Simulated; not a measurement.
# TMB on alpha-Al2O3(0001), fully hydroxylated

The slab is alpha-Al2O3(0001), fully hydroxylated, (sqrt3 x sqrt3)R30 cell, 3 oxygen layers, lowest OH layer fixed; cell 8.3 x 8.3 Å at 120°; about 4 Å thick over the host's atoms, 18 atoms held. Computed with PBE-D3(BJ) (plane waves to 420 eV, PAW). k mesh 1 x 1 x 1. The slab states were run without spin polarisation. Results hold for this slab, coverage and mesh. Barriers come from a climbing-image nudged elastic band between relaxed ends, or a saddle search from its top (force threshold 0.05 eV/Å), without zero-point or thermal terms. The saddle order is not shown. The ends were relaxed from one prepared geometry each.

1. TMB exchanges a ligand with a surface O-H group and alkane forms: the path holds the step and a further gradual relaxation: its top lies 1.55 eV over the relaxed start, the energy is near +0.11 eV before the rise and -0.70 eV after the fall, and the fully relaxed end lies at -0.91 eV (the top comes from a saddle search, the energies along the path from an unfinished band). The reagent first adsorbs with -0.43 eV. Moving CH4 into the gas changes the energy by +0.21 eV.
2. H2O attacks the fragment of TMB (twice exchanged) and alkane forms, starting from the surface left by an earlier step (the surface fragment of TMB exchanges a second ligand with a neighbouring O-H group), after CH4 has left: the path shows one high barrier after a nearly flat approach (images within 0.06 eV of the start): its top lies 1.91 eV over the relaxed start and 2.90 eV over the relaxed end; reaction energy between the relaxed ends -0.99 eV (the top comes from a saddle search, the energies along the path from an unfinished band). Moving CH4 into the gas changes the energy by +0.21 eV.

Sign convention: final minus initial. Adsorption energies are against the free molecule and the surface state that the step starts from.

Here TMB is trimethylboron.
